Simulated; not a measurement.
The band gap in a series of structures.

Cell A: BN (rock salt, Fm-3m), 2 atoms in the cell; this is a structure built by hand that this text hasn't matched to a measured one, k-point mesh 18×18×18 on the run's own vectors.
```xyz
2
Lattice="0.0000 1.7515 1.7515 1.7515 0.0000 1.7515 1.7515 1.7515 0.0000" Properties=species:S:1:pos:R:3 pbc="T T T"
B      0.0000     0.0000     0.0000
N      1.7515     1.7515     1.7515
```

Cell B: AlN (rock salt, Fm-3m), 2 atoms in the cell; this is a structure built by hand that this text hasn't matched to a measured one, k-point mesh 14×14×14 on the run's own vectors.
```
AlN
1.0
    0.00000     2.03487     2.03487
    2.03487     0.00000     2.03487
    2.03487     2.03487     0.00000
Al N
1 1
Direct
  0.00000   0.00000   0.00000
  0.50000   0.50000   0.50000
```

Cell C: GaN (rock salt, Fm-3m), 2 atoms in the cell; this is a structure built by hand that this text hasn't matched to a measured one, k-point mesh 14×14×14 on the run's own vectors.
```xyz
2
Lattice="0.0000 2.1342 2.1342 2.1342 0.0000 2.1342 2.1342 2.1342 0.0000" Properties=species:S:1:pos:R:3 pbc="T T T"
Ga     0.0000     0.0000     0.0000
N      2.1342     2.1342     2.1342
```

Plane-wave PAW calculations with the program, its PAW set soft_1, cutoff 500 eV. The structures are at rest with PBE; other levels are single points on them. Neutral cells; Fermi-Dirac smearing of at most 0.05 eV in the solids, energies taken to zero width. The lattices are those relaxed with PBE, so at other levels the solids can be strained. The runs are scalar-relativistic, without spin-orbit coupling. A dispersion term ran beside these levels; it doesn't touch the electrons. Gaps are highest filled to lowest empty Kohn-Sham level on the run's k-point mesh, states of defects and surfaces included; edges off the mesh make the true gap smaller, and under 0.08 eV counts as none.

### Question
Predict the band gap (eV) of each cell with r2SCAN.

### Answer
```csv
system,r2SCAN
A,1.26 (indirect)
B,5.28 (indirect)
C,0.93 (indirect)
```

With r2SCAN the value is lowest for C and highest for B.
